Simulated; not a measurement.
Start of a relaxation of (BeTe)6/(ZnSe)6 zinc blende (001) superlattice on GaAs:

```
CELL_PARAMETERS angstrom
      4.06417     0.00000     0.00000
      0.00000     4.06417     0.00000
      0.00000     0.00000    33.94130
ATOMIC_POSITIONS crystal
  Be 0.00000 0.00000 0.00000
  Te 0.50000 0.00000 0.04117
  Be 0.50000 0.50000 0.08233
  Te 0.00000 0.50000 0.12350
  Be 0.00000 0.00000 0.16467
  Te 0.50000 0.00000 0.20583
  Be 0.50000 0.50000 0.24700
  Te 0.00000 0.50000 0.28817
  Be 0.00000 0.00000 0.32933
  Te 0.50000 0.00000 0.37050
  Be 0.50000 0.50000 0.41167
  Te 0.00000 0.50000 0.45283
  Zn 0.00000 0.00000 0.49450
  Se 0.50000 0.00000 0.53667
  Zn 0.50000 0.50000 0.57883
  Se 0.00000 0.50000 0.62100
  Zn 0.00000 0.00000 0.66317
  Se 0.50000 0.00000 0.70533
  Zn 0.50000 0.50000 0.74750
  Se 0.00000 0.50000 0.78967
  Zn 0.00000 0.00000 0.83183
  Se 0.50000 0.00000 0.87400
  Zn 0.50000 0.50000 0.91617
  Se 0.00000 0.50000 0.95833
```

All values below come from PBE (plane waves to 420 eV, PAW). Scalar-relativistic, without spin–orbit coupling. Its k-point mesh 6×6×1, Fermi–Dirac width 0.01 eV.

Held fixed: cell quantities a, b, angles; free forces relaxed under 0.02 eV/Å.

**Question.** What does it relax into, and how much energy is released?

**Answer.** The energy falls by 0.306 eV, and the end has space group Pmm2, which the start had and the run cannot lower.

```
CELL_PARAMETERS angstrom
      4.06417     0.00000     0.00000
      0.00000     4.06417     0.00000
      0.00000     0.00000    33.94523
ATOMIC_POSITIONS crystal
  Be 0.00000 0.00000 0.99625
  Te 0.50000 0.00000 0.03745
  Be 0.50000 0.50000 0.07857
  Te 0.00000 0.50000 0.11980
  Be 0.00000 0.00000 0.16102
  Te 0.50000 0.00000 0.20223
  Be 0.50000 0.50000 0.24346
  Te 0.00000 0.50000 0.28467
  Be 0.00000 0.00000 0.32589
  Te 0.50000 0.00000 0.36711
  Be 0.50000 0.50000 0.40849
  Te 0.00000 0.50000 0.44912
  Zn 0.00000 0.00000 0.49827
  Se 0.50000 0.00000 0.54044
  Zn 0.50000 0.50000 0.58265
  Se 0.00000 0.50000 0.62473
  Zn 0.00000 0.00000 0.66685
  Se 0.50000 0.00000 0.70894
  Zn 0.50000 0.50000 0.75104
  Se 0.00000 0.50000 0.79313
  Zn 0.00000 0.00000 0.83522
  Se 0.50000 0.00000 0.87732
  Zn 0.50000 0.50000 0.91937
  Se 0.00000 0.50000 0.96196
```
